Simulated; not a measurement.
## Short convergence ladders for a (001) slab of SnSe2 (cut from a parent of space group no. 164; 6 atoms in the cell)

```yaml
crystal:
  lattice:
    - [3.79857, 0.00000, 0.00000]
    - [-1.89928, 3.28966, 0.00000]
    - [0.00000, 0.00000, 23.18230]
  atoms:
    - { symbol: Sn, position: [0.00000, 0.00000, 0.36797] }
    - { symbol: Se, position: [0.33333, 0.66667, 0.43399] }
    - { symbol: Se, position: [0.66667, 0.33333, 0.30195] }
    - { symbol: Sn, position: [0.00000, 0.00000, 0.63203] }
    - { symbol: Se, position: [0.33333, 0.66667, 0.69805] }
    - { symbol: Se, position: [0.66667, 0.33333, 0.56601] }
```

Base method: LDA (PW92), PAW files made with PBE (plane waves).

Base settings: basis.ecutwfc = 420 eV; kpoints.mp_grid.grid = 7 7 1; hamiltonian.xc = lda; hamiltonian.pseudopotentials = {kind: paw} (the program's default PAW files); scf.occupations.method = fermi_dirac; scf.occupations.width = 0.05 eV.

The count of work is k-points × plane waves × bands × iterations; it is no time. Core times come from one kind of shared machine, to one figure; runs under 30 s give none.

**The vacuum**

The mesh stays at the base's, so the ladder's end is converged at best in this setting alone.

Only quantities that move along the ladder and can be compared are tabulated.

| vacuum between outermost atoms (Å) | free energy less the last step's (meV/atom) | largest difference of a force vector from the last step's (eV/Å) | gap on the mesh (eV) | count of work / last |
|---|---|---|---|---|
| 3.0 | -28.15 | 0.105 | 0.814 | 0.31 |
| 4.0 | -10.60 | 0.076 | 0.850 | 0.34 |
| 5.0 | -2.29 | 0.021 | 0.834 | 0.40 |
| 6.0 | -0.33 | 0.004 | 0.831 | 0.39 |
| 7.0 | -0.01 | 0.001 | 0.830 | 0.41 |
| 8.0 | 0.02 | 0.001 | 0.830 | 0.44 |
| 10.0 | 0.02 | 0.001 | 0.830 | 0.49 |
| 12.0 | 0.02 | 0.001 | 0.830 | 0.54 |
| 14.0 | 0.01 | 0.000 | 0.830 | 0.59 |
| 17.0 | 0.01 | 0.000 | 0.830 | 0.67 |
| 20.0 | 0.01 | 0.001 | 0.830 | 0.74 |
| 25.0 | 0.01 | 0.001 | 0.830 | 0.88 |
| 30.0 | 0.00 | 0.000 | 0.830 | 1.0 |

Smallest vacuum between outermost atoms (Å) that holds the forces within 0.005 eV/Å of the last step, with all finer ones: 6.0, at 0.39 of the last step's count of work; the step before is off by 0.021 eV/Å.

Smallest vacuum between outermost atoms (Å) that holds the gap on the mesh within 0.01 eV of the last step, with all finer ones: 5.0, at 0.40 of the last step's count of work; the step before is off by 0.020 eV.

Smallest vacuum between outermost atoms (Å) that holds the free energy within 2 meV/atom of the last step, with all finer ones: 6.0, at 0.39 of the last step's count of work; the step before is off by 2.3 meV/atom.

**The plane-wave cutoff**

The mesh stays at the base's, so the ladder's end is converged at best in this setting alone.

Only quantities that move along the ladder and can be compared are tabulated.

| basis.ecutwfc | free energy less the last step's (meV/atom) | largest difference of a force vector from the last step's (eV/Å) | count of work / last |
|---|---|---|---|
| 210 eV | 2212.40 | 0.037 | 0.13 |
| 250 eV | 396.60 | 0.054 | 0.16 |
| 295 eV | 39.41 | 0.009 | 0.21 |
| 355 eV | 2.23 | 0.002 | 0.28 |
| 420 eV | 0.94 | 0.001 | 0.36 |
| 505 eV | 0.40 | 0.000 | 0.46 |
| 630 eV | 0.11 | 0.000 | 0.66 |
| 840 eV | 0.00 | 0.000 | 1.0 |

Coarsest basis.ecutwfc that holds the free energy within 2 meV/atom of the last step, with all finer ones: 420 eV, at 0.36 of the last step's count of work; the step before is off by 2.2 meV/atom.

Coarsest basis.ecutwfc that holds the forces within 0.01 eV/Å of the last step, with all finer ones: 295 eV, at 0.21 of the last step's count of work; the step before is off by 0.054 eV/Å.

**The depth of the relaxed slab**

On a (001) slab of SnSe2 (cut from a parent of space group no. 164; 3 atoms in the cell), and deeper slabs.

In this ladder: relax = atoms; relax.f_tol = 0.02 eV/Å.

Surface energy = (E_slab − N e_bulk)/2A, with e_bulk from the bulk crystal on its finest mesh (429 k-points); errors per atom of slab and bulk, whose meshes differ, grow with N.

The mesh stays at the base's, so the ladder's end is converged at best in this setting alone.

Only quantities that move along the ladder and can be compared are tabulated.

```csv
atoms,surface energy (J/m²),gap on the mesh (eV),relaxation steps,core time / last (rough)
3,0.091,0.816,4,–
9,0.048,0.589,5,0.3
12,0.030,0.498,7,0.7
15,0.012,0.416,7,1
```

State of the surface energy at the end of the ladder: still drifting one way, by 0.036 J/m² over the last two steps, so the last step is no safe reference. The equal fall with each of the last two added layers is the mark of a bulk energy per atom that doesn't match the slabs'. It is an artefact, not a surface that gets cheaper with depth, and deeper slabs would not cure it.

Smallest size that holds the gap on the mesh within 0.1 eV: not settled: the last two steps still differ by 0.082 eV, over half the tolerance, so the ladder does not show it.

On the base run: the starting cell has typed, rounded lattice constants, without a prior relaxation at this level. The slab is cut from that crystal, and its faces are unrelaxed. Its lattice was rescaled by up to half a per cent. Spin polarisation is off, though cut faces can carry moments; a gap of a slab can lie between surface states. Another mesh or the band path of this cell gives a smaller gap, so this value is not converged in the mesh.

Left out of this page: 1 run of the series outside the window shown, repeating another row's setting, or not comparable.

Keys are those of the program.
